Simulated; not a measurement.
For antifluorite Na₂O, PBE (PAW) gives:

```
Property                              Value
-----------------------------  ------------
lattice parameter a                 5.591 Å
bulk modulus B0                    45.4 GPa
cohesive energy                2.96 eV/atom
band gap at the measured cell       1.98 eV
```

What does r²SCAN (plane waves, PAW) give for the same quantities?


- lattice constant a: 5.497 Å (decreases by 1.7 %)
- bulk modulus: 52.5 GPa (increases by 16 %)
- cohesive energy: 3.02 eV/atom (grows by 0.06 eV/atom)
- band gap at the measured cell: 2.51 eV (rises by 0.53 eV)

For comparison: lattice constant a 5.55 Å (measured, room temperature, no zero-point or thermal correction; as tabulated in Shukla et al. (1998), arXiv:cond-mat/9803380); cohesive energy 3.05 ± 0.03 eV/atom (derived here from tabulated measurements, copied from a table, unchecked, brought to a static lattice with a Debye model, atoms in their spin–orbit ground levels; inputs from the CRC Handbook).

Changes are worked out from the printed values.

Unless a cell is named, each level is at its own relaxed cell (PBE 14.56, r²SCAN 13.85 Å³/atom).

Density-functional gaps are differences of (generalised) Kohn–Sham levels.

The program's density-functional and Hartree–Fock values are scalar-relativistic unless marked +SOC, with PAW data made under PBE.

The program is a code for electronic structure.
